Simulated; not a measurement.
Start of a relaxation of (Ga,In)2O3 alloy cell Ga3InO6 (kappa-alumina start), prepared with a machine-learned potential:

```xyz
40
Lattice="5.2629 -0.0084 0.0048 -0.0144 9.0115 0.0048 0.0089 0.0052 9.6916" Properties=species:S:1:pos:R:3 pbc="T T T"
Ga     3.5543     1.4092     1.9692
Ga     1.7631     7.6310     6.9960
Ga     4.3992     5.8456     6.9756
Ga     0.9222     3.0786     1.9528
Ga     3.5927     7.5924     0.1675
In     1.6630     1.4698     5.0031
Ga     4.3389     3.0186     5.0057
Ga     0.9802     5.9424     0.1659
Ga     0.9192     0.2978     0.0373
In     4.3293     8.6565     4.9489
In     1.6914     4.8586     4.9874
Ga     3.5711     4.1684    -0.0127
Ga     3.6250     1.3602     7.7889
Ga     1.6070     7.6900     2.7509
In     4.2242     5.8195     2.7617
Ga     1.0388     3.1596     7.8042
O      5.1713     4.4926     1.2402
O      0.0253     4.3503     6.3182
O      2.7324     0.0943     6.3842
O      2.4899     8.9682     1.3372
O      1.8222     7.6324     8.8505
O      3.5155     1.4961     3.8482
O      0.7319     3.1155     3.8400
O      4.4753     5.9018     8.8423
O      0.1028     7.4018     1.2235
O      4.9356     1.5699     6.1613
O      2.3668     3.0073     6.2964
O      2.6841     6.1666     1.1971
O      2.6858     6.1407     6.3933
O      2.7119     3.0009     1.3991
O      0.0640     1.5155     1.3689
O      5.3257     7.3442     6.3520
O      1.8424     1.5571     8.5741
O      3.2526     7.4518     3.6533
O      0.8422     6.1474     3.5815
O      4.4967     2.9240     8.5473
O      3.4853     4.3588     4.0691
O      1.8751     4.5348     8.8544
O      4.4846    -0.0180     8.8498
O      0.7970     9.0071     3.8215
```

Level of theory: PBE (plane waves to 420 eV, PAW). Scalar-relativistic, without spin–orbit coupling. Its k-point mesh 5×3×3, Fermi–Dirac width 0.01 eV.

Held fixed: nothing of the cell; free forces relaxed under 0.03 eV/Å.

Question: What does it relax into, and how much energy is released?

Answer: The energy falls by 0.065 eV, and the end has space group P1.

```xyz
40
Lattice="5.2726 -0.0135 0.0137 -0.0233 8.9591 0.0444 0.0252 0.0477 9.7242" Properties=species:S:1:pos:R:3 pbc="T T T"
Ga     3.5443     1.3876     2.0048
Ga     1.7767     7.6041     7.0558
Ga     4.4255     5.8195     7.0207
Ga     0.9016     3.0634     1.9962
Ga     3.5880     7.5204     0.1650
In     1.6652     1.4977     5.0528
Ga     4.3187     3.0209     5.0776
Ga     0.9736     5.9088     0.1717
Ga     0.8755     0.2763     0.0537
In     4.3212     8.6163     5.0216
In     1.7118     4.8761     5.0149
Ga     3.5286     4.1792     0.0398
Ga     3.5886     1.4302     7.8096
Ga     1.6142     7.7026     2.8406
In     4.2561     5.8016     2.7780
Ga     0.9905     3.1717     7.8532
O      5.1821     4.4775     1.2738
O      0.0911     4.3376     6.3786
O      2.7575     0.1202     6.4170
O      2.4775     8.8835     1.3934
O      1.8232     7.6019     8.9110
O      3.5157     1.4973     3.8941
O      0.7394     3.1282     3.8928
O      4.5037     5.9213     8.8791
O      0.1154     7.3922     1.2324
O      5.0061     1.5966     6.2125
O      2.5071     2.9729     6.3426
O      2.7527     6.0201     1.1564
O      2.7173     6.1309     6.4324
O      2.6905     2.9814     1.4434
O      0.0473     1.4907     1.4088
O      5.3640     7.3084     6.3861
O      1.7956     1.5774     8.6054
O      3.3063     7.4429     3.6539
O      0.8815     6.1180     3.5691
O      4.4571     2.9622     8.6180
O      3.5263     4.4043     4.1390
O      1.8516     4.5366     8.8790
O      4.4668     0.0423     8.8805
O      0.8007     8.9788     3.9246
```
